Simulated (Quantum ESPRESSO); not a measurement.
Quantum ESPRESSO run on ZnS (R3m, 2 atoms in the cell): self-consistent single point.

Method of the run: PBE, GBRV 1.5 ultrasoft (PBE) pseudopotentials (plane waves; Quantum ESPRESSO).

```
ZnS
1.0
    1.92229    -1.10983     3.13908
    0.00000     2.21967     3.13908
   -1.92229    -1.10983     3.13908
Zn S
1 1
Direct
  0.00531   0.00531   0.00531
  0.25000   0.25000   0.25000
```

Reference input (self-consistent single point, DFT, PBE, plane waves, GBRV 1.5 ultrasoft (PBE) pseudopotentials): ecutwfc = 50 Ry; ecutrho = 250 Ry; occupations = smearing; smearing = fermi-dirac; degauss = 0.00147 Ry; potentials = {Zn: zn_pbe_v1.uspp.F.UPF, S: s_pbe_v1.4.uspp.F.UPF}; K_POINTS = automatic 6 6 6 0 0 0; conv_thr = 1e-10 Ry; mixing_beta = 0.7. This run's input differs from it in these lines:

```diff
@@ -31,3 +31,3 @@
 K_POINTS {automatic}
-6 6 6  0 0 0
+9 9 9  0 0 0
```

Output, abridged:

```
     Self-consistent Calculation

     iteration #  1     ecut=    50.00 Ry     beta= 0.70

     Threshold (ethr) on eigenvalues was too large:
     Diagonalizing with lowered threshold

     total energy              =    -485.72897710 Ry
     estimated scf accuracy    <       0.10367000 Ry

     iteration #  2     ecut=    50.00 Ry     beta= 0.70

     total energy              =    -485.75167499 Ry
     estimated scf accuracy    <       0.08598702 Ry

     iteration #  3     ecut=    50.00 Ry     beta= 0.70

     total energy              =    -485.77080378 Ry
     estimated scf accuracy    <       0.00315715 Ry

   [... 5 blocks of this kind left out ...]

     iteration #  9     ecut=    50.00 Ry     beta= 0.70

     total energy              =    -485.77156354 Ry
     estimated scf accuracy    <          2.2E-10 Ry

     iteration # 10     ecut=    50.00 Ry     beta= 0.70
     End of self-consistent calculation

     the Fermi energy is     7.3901 ev

!    total energy              =    -485.77156354 Ry
     estimated scf accuracy    <          3.9E-11 Ry
     smearing contrib. (-TS)   =       0.00000000 Ry
     internal energy E=F+TS    =    -485.77156354 Ry

     convergence has been achieved in  10 iterations

     Forces acting on atoms (cartesian axes, Ry/au):

     atom    1 type  1   force =     0.00000000    0.00000000   -0.01186563
     atom    2 type  2   force =     0.00000000    0.00000000    0.01186563

     Total force =     0.016781     Total SCF correction =     0.000001

          total   stress  (Ry/bohr**3)                   (kbar)     P=        1.47
  -0.00003458   0.00000000   0.00000000           -5.09        0.00        0.00
   0.00000000  -0.00003458  -0.00000000            0.00       -5.09       -0.00
   0.00000000  -0.00000000   0.00009916            0.00       -0.00       14.59

   JOB DONE.
```

The run converged in 10 iterations. Against the reference run the free energy drops by 1.5 meV/atom, the pressure moves little (0.16 to 0.15 GPa), the largest force stays at 0.305 eV/Å and the gap on the mesh moves little (2.001 to 2.002 eV).

The starting cell has typed, rounded lattice constants, without a prior relaxation at this level. Its lattice was rescaled by up to half a per cent. One atom was moved a little off its site on purpose.

Cost on one core of a shared machine: roughly 60 s.
